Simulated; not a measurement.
Cubic perovskite BaZrO3, treated with LDA (plane waves, PAW).

Numerical settings: plane-wave cutoff 520 eV, 8×8×8 k mesh, Fermi–Dirac smearing 0.01 eV, scalar-relativistic PAW data made under PBE.

Response to compression and expansion:

```json
[
 {"V (Å³/atom)": "13.412", "P (GPa)": "12.42", "direct gap at Γ (eV)": "3.367", "smallest gap on the k mesh (eV)": "3.322"},
 {"V (Å³/atom)": "13.697", "P (GPa)": "7.83", "direct gap at Γ (eV)": "3.365", "smallest gap on the k mesh (eV)": "3.281"},
 {"V (Å³/atom)": "13.983", "P (GPa)": "3.70", "direct gap at Γ (eV)": "3.359", "smallest gap on the k mesh (eV)": "3.240"},
 {"V (Å³/atom)": "14.268", "P (GPa)": "0.00", "direct gap at Γ (eV)": "3.348", "smallest gap on the k mesh (eV)": "3.198"},
 {"V (Å³/atom)": "14.553", "P (GPa)": "-3.32", "direct gap at Γ (eV)": "3.334", "smallest gap on the k mesh (eV)": "3.156"},
 {"V (Å³/atom)": "14.839", "P (GPa)": "-6.30", "direct gap at Γ (eV)": "3.316", "smallest gap on the k mesh (eV)": "3.114"},
 {"V (Å³/atom)": "15.124", "P (GPa)": "-8.98", "direct gap at Γ (eV)": "3.294", "smallest gap on the k mesh (eV)": "3.071"}
]
```

The fundamental gap (3.20 eV at the equilibrium volume, with added k points) lies elsewhere than Γ–Γ.

Measured, for comparison: band gap 5.3 eV (temperature not stated, no zero-point or thermal correction, first of three measured values (5.3, 4.86, 4.8); as tabulated in Lindman et al. (2015), arXiv:1503.06612).

Spin–orbit coupling is not included.
